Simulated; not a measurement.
Step 6 of a relaxation of a melt-quenched model of amorphous Si₂₄O₄₉Ba. It is a model cell: composition and starting density were chosen by hand, and all elements were melted together.

```
CELL_PARAMETERS angstrom
     10.44030    -0.20422     0.13795
     -0.20422    10.80393     0.12615
      0.13795     0.12615    10.01371
ATOMIC_POSITIONS crystal
  Si 0.25361 0.89624 0.12277
  Si 0.99733 0.22115 0.23745
  Si 0.90011 0.62116 0.33210
  Si 0.70104 0.33116 0.53525
  Si 0.52161 0.80384 0.08777
  Si 0.54044 0.82141 0.61695
  Si 0.95717 0.54908 0.85486
  Si 0.18341 0.34611 0.42139
  Si 0.17151 0.88707 0.41328
  Si 0.88772 0.04116 0.71241
  Si 0.97461 0.31806 0.65894
  Si 0.64237 0.90590 0.80541
  Si 0.28208 0.69859 0.71480
  Si 0.75869 0.36954 0.24068
  Si 0.58399 0.31646 0.74074
  Si 0.05475 0.70476 0.06500
  Si 0.69525 0.81593 0.34418
  Si 0.20045 0.14272 0.01966
  Si 0.90752 0.98857 0.41678
  Si 0.68916 0.44138 0.95875
  Si 0.15590 0.61064 0.46814
  Si 0.34137 0.30118 0.93204
  Si 0.03325 0.80828 0.80922
  Si 0.43084 0.56512 0.95090
  O  0.85552 0.26422 0.19200
  O  0.20112 0.95095 0.26213
  O  0.68350 0.31852 0.86467
  O  0.99944 0.59631 0.45043
  O  0.58523 0.84131 0.46038
  O  0.20224 0.23826 0.88492
  O  0.97596 0.10925 0.34626
  O  0.62383 0.79206 0.20556
  O  0.30077 0.26110 0.40785
  O  0.66549 0.39909 0.11620
  O  0.19028 0.61035 0.62679
  O  0.76258 0.00431 0.81157
  O  0.07410 0.17182 0.10729
  O  0.21204 0.99395 0.00440
  O  0.67272 0.32079 0.37605
  O  0.77984 0.69994 0.38789
  O  0.96933 0.69104 0.20193
  O  0.10324 0.32131 0.56715
  O  0.99255 0.93706 0.74081
  O  0.40971 0.89605 0.13212
  O  0.34644 0.20012 0.06015
  O  0.78810 0.94008 0.32607
  O  0.82078 0.52221 0.93645
  O  0.35025 0.43781 0.99678
  O  0.35137 0.62183 0.83095
  O  0.52923 0.95472 0.70063
  O  0.59405 0.86743 0.95572
  O  0.01321 0.88450 0.43696
  O  0.83705 0.49252 0.28161
  O  0.62693 0.21276 0.62584
  O  0.84172 0.02642 0.55912
  O  0.43950 0.29409 0.80094
  O  0.07417 0.33435 0.30380
  O  0.18870 0.79808 0.78356
  O  0.40340 0.74949 0.61954
  O  0.62061 0.43121 0.62758
  O  0.95761 0.67866 0.76338
  O  0.20664 0.74052 0.39734
  O  0.98629 0.42776 0.76881
  O  0.94294 0.18191 0.73448
  O  0.19989 0.75552 0.09625
  O  0.22601 0.49469 0.40573
  O  0.65718 0.77736 0.71544
  O  0.99553 0.81311 0.96977
  O  0.57348 0.52419 0.90387
  O  0.25275 0.95829 0.51954
  O  0.85291 0.34283 0.56019
  O  0.05853 0.57752 0.97694
  O  0.45674 0.66690 0.06458
  Ba 0.43264 0.09739 0.45620
```

Method: PBE, scalar-relativistic without spin-orbit coupling (plane waves to 420 eV, PAW). Sampling: the zone centre alone; Fermi-Dirac width 0.02 eV; no spin polarisation.

What forces act on the atoms?


```json
[
 {"atom": "Si1", "Fx": "-0.03", "Fy": "0.10", "Fz": "0.09"},
 {"atom": "Si2", "Fx": "0.00", "Fy": "-0.08", "Fz": "-0.14"},
 {"atom": "Si3", "Fx": "0.00", "Fy": "0.03", "Fz": "-0.04"},
 {"atom": "Si4", "Fx": "0.06", "Fy": "0.02", "Fz": "0.00"},
 {"atom": "Si5", "Fx": "-0.03", "Fy": "0.04", "Fz": "-0.02"},
 {"atom": "Si6", "Fx": "0.03", "Fy": "0.09", "Fz": "-0.06"},
 {"atom": "Si7", "Fx": "-0.01", "Fy": "0.09", "Fz": "0.04"},
 {"atom": "Si8", "Fx": "-0.35", "Fy": "0.23", "Fz": "0.09"},
 {"atom": "Si9", "Fx": "0.14", "Fy": "0.17", "Fz": "0.14"},
 {"atom": "Si10", "Fx": "-0.09", "Fy": "-0.08", "Fz": "0.05"},
 {"atom": "Si11", "Fx": "-0.03", "Fy": "-0.05", "Fz": "0.03"},
 {"atom": "Si12", "Fx": "-0.14", "Fy": "-0.05", "Fz": "0.00"},
 {"atom": "Si13", "Fx": "0.02", "Fy": "-0.04", "Fz": "-0.07"},
 {"atom": "Si14", "Fx": "0.05", "Fy": "-0.03", "Fz": "-0.01"},
 {"atom": "Si15", "Fx": "0.04", "Fy": "0.07", "Fz": "0.06"},
 {"atom": "Si16", "Fx": "0.01", "Fy": "0.07", "Fz": "0.00"},
 {"atom": "Si17", "Fx": "-0.05", "Fy": "0.05", "Fz": "0.03"},
 {"atom": "Si18", "Fx": "-0.02", "Fy": "0.03", "Fz": "-0.02"},
 {"atom": "Si19", "Fx": "0.00", "Fy": "-0.04", "Fz": "0.02"},
 {"atom": "Si20", "Fx": "-0.04", "Fy": "-0.03", "Fz": "0.07"},
 {"atom": "Si21", "Fx": "-0.05", "Fy": "0.20", "Fz": "0.01"},
 {"atom": "Si22", "Fx": "0.06", "Fy": "0.01", "Fz": "-0.03"},
 {"atom": "Si23", "Fx": "0.03", "Fy": "-0.01", "Fz": "0.03"},
 {"atom": "Si24", "Fx": "-0.01", "Fy": "0.02", "Fz": "0.00"},
 {"atom": "O25", "Fx": "-0.01", "Fy": "0.07", "Fz": "0.01"},
 {"atom": "O26", "Fx": "-0.03", "Fy": "-0.07", "Fz": "-0.09"},
 {"atom": "O27", "Fx": "-0.01", "Fy": "-0.02", "Fz": "-0.04"},
 {"atom": "O28", "Fx": "0.01", "Fy": "-0.01", "Fz": "0.03"},
 {"atom": "O29", "Fx": "0.02", "Fy": "-0.01", "Fz": "0.02"},
 {"atom": "O30", "Fx": "-0.02", "Fy": "-0.02", "Fz": "0.02"},
 {"atom": "O31", "Fx": "-0.02", "Fy": "0.09", "Fz": "0.03"},
 {"atom": "O32", "Fx": "0.04", "Fy": "-0.01", "Fz": "-0.02"},
 {"atom": "O33", "Fx": "0.16", "Fy": "-0.07", "Fz": "-0.05"},
 {"atom": "O34", "Fx": "0.00", "Fy": "0.03", "Fz": "-0.04"},
 {"atom": "O35", "Fx": "0.00", "Fy": "-0.06", "Fz": "0.02"},
 {"atom": "O36", "Fx": "0.10", "Fy": "0.06", "Fz": "-0.01"},
 {"atom": "O37", "Fx": "-0.07", "Fy": "-0.05", "Fz": "0.07"},
 {"atom": "O38", "Fx": "0.01", "Fy": "-0.01", "Fz": "-0.05"},
 {"atom": "O39", "Fx": "0.00", "Fy": "-0.01", "Fz": "-0.01"},
 {"atom": "O40", "Fx": "0.00", "Fy": "-0.04", "Fz": "0.00"},
 {"atom": "O41", "Fx": "0.01", "Fy": "-0.03", "Fz": "0.01"},
 {"atom": "O42", "Fx": "0.06", "Fy": "0.01", "Fz": "-0.08"},
 {"atom": "O43", "Fx": "0.02", "Fy": "0.01", "Fz": "-0.01"},
 {"atom": "O44", "Fx": "0.01", "Fy": "-0.03", "Fz": "-0.01"},
 {"atom": "O45", "Fx": "0.02", "Fy": "0.00", "Fz": "0.02"},
 {"atom": "O46", "Fx": "0.00", "Fy": "0.00", "Fz": "-0.01"},
 {"atom": "O47", "Fx": "0.02", "Fy": "0.05", "Fz": "-0.06"},
 {"atom": "O48", "Fx": "-0.02", "Fy": "0.01", "Fz": "0.01"},
 {"atom": "O49", "Fx": "-0.02", "Fy": "0.04", "Fz": "0.02"},
 {"atom": "O50", "Fx": "0.04", "Fy": "-0.02", "Fz": "0.03"},
 {"atom": "O51", "Fx": "0.02", "Fy": "0.00", "Fz": "-0.02"},
 {"atom": "O52", "Fx": "-0.05", "Fy": "-0.01", "Fz": "-0.01"},
 {"atom": "O53", "Fx": "-0.01", "Fy": "-0.03", "Fz": "0.04"},
 {"atom": "O54", "Fx": "0.00", "Fy": "-0.01", "Fz": "-0.02"},
 {"atom": "O55", "Fx": "0.01", "Fy": "0.01", "Fz": "-0.04"},
 {"atom": "O56", "Fx": "-0.03", "Fy": "0.00", "Fz": "0.02"},
 {"atom": "O57", "Fx": "0.17", "Fy": "-0.06", "Fz": "0.06"},
 {"atom": "O58", "Fx": "-0.01", "Fy": "0.04", "Fz": "-0.01"},
 {"atom": "O59", "Fx": "-0.05", "Fy": "-0.04", "Fz": "0.03"},
 {"atom": "O60", "Fx": "-0.04", "Fy": "-0.03", "Fz": "0.03"},
 {"atom": "O61", "Fx": "0.00", "Fy": "-0.05", "Fz": "0.00"},
 {"atom": "O62", "Fx": "0.00", "Fy": "-0.12", "Fz": "0.01"},
 {"atom": "O63", "Fx": "-0.03", "Fy": "-0.06", "Fz": "0.03"},
 {"atom": "O64", "Fx": "0.05", "Fy": "0.09", "Fz": "-0.02"},
 {"atom": "O65", "Fx": "-0.01", "Fy": "-0.06", "Fz": "0.00"},
 {"atom": "O66", "Fx": "0.08", "Fy": "-0.13", "Fz": "-0.07"},
 {"atom": "O67", "Fx": "0.02", "Fy": "-0.01", "Fz": "0.02"},
 {"atom": "O68", "Fx": "-0.01", "Fy": "-0.03", "Fz": "-0.01"},
 {"atom": "O69", "Fx": "0.02", "Fy": "-0.02", "Fz": "-0.02"},
 {"atom": "O70", "Fx": "-0.03", "Fy": "-0.05", "Fz": "-0.08"},
 {"atom": "O71", "Fx": "0.00", "Fy": "-0.01", "Fz": "-0.04"},
 {"atom": "O72", "Fx": "-0.01", "Fy": "-0.03", "Fz": "-0.02"},
 {"atom": "O73", "Fx": "0.00", "Fy": "-0.04", "Fz": "0.03"},
 {"atom": "Ba74", "Fx": "0.00", "Fy": "-0.06", "Fz": "0.02"}
]
```
(forces in eV/Å)
